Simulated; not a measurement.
hcp Ru: the defect Ru vacancy + O interstitial

Level of theory: PBE, PAW (plane waves to 420 eV). Cell and caveats: 48-site cell; 4×4×4 shifted k-points; start: the Ru site; off centre in the vacancy; energies good to tenths of an eV; relaxed from one start, so a lower configuration may exist; flagged in the runs: a host that isn't quite at rest in this cell.

Neighbours after relaxation, in Å: of the emptied site: O 0.94; of the O atom: Ru 2.08, Ru 2.09, Ru 2.16, Ru 2.19.

Formation energies E_f are those of the neutral cell. Chemical conditions: host crystal and elements as references (Δμ(Ru) = 0.00 eV, Δμ(O) = 0.00 eV; O taken from its element, since no compound that bounds it was computed at this level; only phases computed here count, gases as isolated molecules at 0 K). Reference phases: O: O2 molecule in a box, Ru: hcp Ru.

```tsv
charge	moment (μB)	largest move of a Ru atom off its lattice site (Å)	E_f, host crystal and elements as references (eV)
0	not spin-polarised	0.05	1.99
```

Flagged in the runs: a host that isn't quite at rest in this cell.
